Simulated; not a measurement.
Start from BeS in the zinc blende structure (space group F-43m, No. 216).

```xyz
2
Lattice="0.0000 2.4381 2.4381 2.4381 0.0000 2.4381 2.4381 2.4381 0.0000" Properties=species:S:1:pos:R:3 pbc="T T T"
Be     0.0000     0.0000     0.0000
S      1.2190     1.2190     1.2190
```

Cartesian axes are those of the cell as printed.

Level of theory: PBE (plane waves to 420 eV, PAW, scalar-relativistic without spin-orbit coupling).

Strains are applied to the cell and any free atomic positions relax.

One change was made to it. Results:

The energy rises by 0.7 meV/atom; the band gap shrinks by 0.11 eV to 3.04 eV.

Q: Which of these changes matches the shifts?
(A) uniaxial strain ε_zz = −2.50 %
(B) uniaxial strain ε_zz = −2.00 %
(C) uniaxial strain ε_zz = +2.50 %
(D) uniaxial strain ε_zz = −1.00 %

A: D, uniaxial strain ε_zz = −1.00 %. For comparison, the band gap in the other runs: uniaxial strain ε_zz = −2.50 % gives 2.87 eV; uniaxial strain ε_zz = −2.00 % gives 2.93 eV; uniaxial strain ε_zz = +2.50 % gives 3.09 eV.

No phonon test of stability was made.

The program is a first-principles code.
